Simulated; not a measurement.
Start from NbSi₂ (space group P6_422, No. 181; a = 4.810 Å, c = 6.618 Å).

(Cell as relaxed with PBE.)

Levels (PAW, earlier PAW set): PBE (420 eV, spin-orbit coupling left out); r2SCAN (500 eV, no spin-orbit coupling).

Each level relaxes its own structure.

```tsv
base	PBE	r2SCAN
volume per atom	14.74 Å³	14.56 Å³
lattice parameter a	4.810 Å	4.794 Å
band gap	zero	zero
```

The change: hydrostatic tension (pressure −1 GPa).

| quantity | PBE | r2SCAN |
|---|---|---|
| volume per atom | 14.82 Å³ | 14.64 Å³ |
| c/a ratio | 1.375 | 1.373 |

PBE's volume per atom lies 0.18 Å³ above r2SCAN's (1.2 %). Neither level is exact; r2SCAN is the comparison here, not a measurement.

Load acts through the strain it causes; cell and atoms are relaxed under it. Stability against distortions was not tested. All final runs are without spin polarisation. An odd electron count without spin: NbSi2.
